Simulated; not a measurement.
The reference is ZnSnO$_{3}$ (space group R3c, No. 161).

```yaml
crystal:
  lattice:
    - [2.67093, 1.54206, 4.73637]
    - [-2.67093, 1.54206, 4.73637]
    - [0.00000, -3.08412, 4.73637]
  atoms:
    - { symbol: Zn, position: [0.29384, 0.29384, 0.29384] }
    - { symbol: Zn, position: [0.79384, 0.79384, 0.79384] }
    - { symbol: Sn, position: [0.01219, 0.01219, 0.01219] }
    - { symbol: Sn, position: [0.51219, 0.51219, 0.51219] }
    - { symbol: O, position: [0.72364, 0.11706, 0.40357] }
    - { symbol: O, position: [0.40357, 0.72364, 0.11706] }
    - { symbol: O, position: [0.11706, 0.40357, 0.72364] }
    - { symbol: O, position: [0.90357, 0.61706, 0.22364] }
    - { symbol: O, position: [0.22364, 0.90357, 0.61706] }
    - { symbol: O, position: [0.61706, 0.22364, 0.90357] }
```

Cartesian axes are those of the cell as printed.

Now apply this change: uniaxial stress, 0.5 GPa tension along z, with the cell and atoms free to relax against it.

Method: PBE, PAW, cutoff 420 eV, no SOC, earlier PAW set.

Base, band edges from the VBM (valence, conduction): Γ 0.00, 1.10; F -0.16, 4.41; S₂ -0.19, 4.54; S₀ -0.19, 4.54; L -0.23, 4.31; H₀ -0.24, 4.77; H₂ -0.24, 4.77; T -0.26, 4.13 eV.

Give the band edges at the high-symmetry points of the new zone, measured from its valence-band maximum.


| point | valence edge (eV) | conduction edge (eV) |
|---|---|---|
| Γ | 0.00 | 1.09 |
| T | -0.26 | 4.12 |
| H₂ | -0.24 | 4.76 |
| H₀ | -0.24 | 4.76 |
| L | -0.23 | 4.29 |
| S₀ | -0.19 | 4.53 |
| S₂ | -0.19 | 4.53 |
| F | -0.17 | 4.40 |

The gap is 1.09 eV, direct at Γ.

Load acts through the strain it causes; cell and atoms are relaxed under it. Beyond what the load breaks, stability against distortions was not tested.
